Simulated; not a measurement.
Surface energy of the (100) surface of zinc-blende GaN (a metastable polymorph) in its 1x1 cell (cut with top plane Ga, bottom plane N), relaxed from an ideal cut (the real face may reconstruct), with unlike faces, outermost plane spacing 1.14 Å in the ideal cut, from a spin-polarised start, worked from total energies, which count from the potentials' own zero.

All values below come from PBE (plane waves to 420 eV, PAW).

Model: 12-atom slab, Ga6N6, 12.5 Å thick at the start, 8x8x1 mesh, Fermi-Dirac 0.025 eV, dipole correction, all atoms relaxed; symmetry of the start imposed; spin-polarised from one start with parallel moments (other orders not tried), ending with about 1.5 μB a cell, a value that depends on the mesh; orders that need a larger cell were not tried, no spin-orbit, no U. The slab shows no gap over 0.04 eV on its mesh.

```tsv
quantity	value
slab, Ga6N6	-25002.3942 eV
bulk cell, GaN, on the slab's in-plane mesh	-4167.9078 eV
area of one face	10.345 Å²
```

**Question.** What surface energy follows, as the mean over the slab's two faces?

**Answer.** the slab holds N = 6 bulk cells, so E(slab) − N·E(bulk) = 5.053 eV. Divided by 2A = 20.69 Å² this is 244.2 meV/Å², and with 1 eV/Å² = 16.02 J/m², γ = 3.91 J/m².
